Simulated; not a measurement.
A calculation on spinel MgAl2O4 returned lattice constant a 8.077 Å, cohesive energy 5.86 eV/atom.

For reference: lattice constant a 8.074 Å (measured, 0 K, fit to 77–300 K taken to 0 K; as tabulated in Grimes and Al-Ajaj (1992), doi:10.1088/0953-8984/4/30/004).

Which level of theory produced these numbers?
A) HSE06
B) LDA
C) PBEsol
D) r²SCAN

A, HSE06

The others give: LDA 8.023 Å, 6.92 eV/atom; PBEsol 8.106 Å, 6.31 eV/atom; r²SCAN 8.084 Å, 6.15 eV/atom.

Unless a cell is named, each level is at its own relaxed cell (HSE06 9.41, LDA 9.22, PBEsol 9.51, r²SCAN 9.43 Å³/atom).

The program's density-functional and Hartree–Fock values are scalar-relativistic unless marked +SOC, with PAW data made under PBE.
